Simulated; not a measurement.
**ZnS, response to strain**

The reference is ZnS in the zinc blende structure (space group F-43m, No. 216; a = 5.443 Å). Axes: x, y, z lie along the cube axes.

Strains are applied to the cell and any free atomic positions relax; under biaxial strain the out-of-plane vector relaxes too.

The values are results of PBE/PAW, scalar-relativistic without spin-orbit coupling, not measurements.

```json
[
 {"biaxial strain, plane normal [001], relaxed out of plane (%)": "0", "band gap (eV)": "2.02"},
 {"biaxial strain, plane normal [001], relaxed out of plane (%)": "0.5", "band gap (eV)": "1.97"},
 {"biaxial strain, plane normal [001], relaxed out of plane (%)": "1", "band gap (eV)": "?"},
 {"biaxial strain, plane normal [001], relaxed out of plane (%)": "1.5", "band gap (eV)": "1.89"},
 {"biaxial strain, plane normal [001], relaxed out of plane (%)": "2", "band gap (eV)": "1.85"},
 {"biaxial strain, plane normal [001], relaxed out of plane (%)": "2.5", "band gap (eV)": "1.81"},
 {"biaxial strain, plane normal [001], relaxed out of plane (%)": "3", "band gap (eV)": "1.77"}
]
```

Fit E_g = E₀ + Dε (ε in %) to the rows shown and predict the withheld row.

Least squares on the printed values gives E₀ = 2.02 eV, D = -82.4 meV per % of strain (largest residual 0.00 eV); this predicts 1.93 eV, and the run gives 1.93 eV, in agreement.

Stability against distortions was not tested.
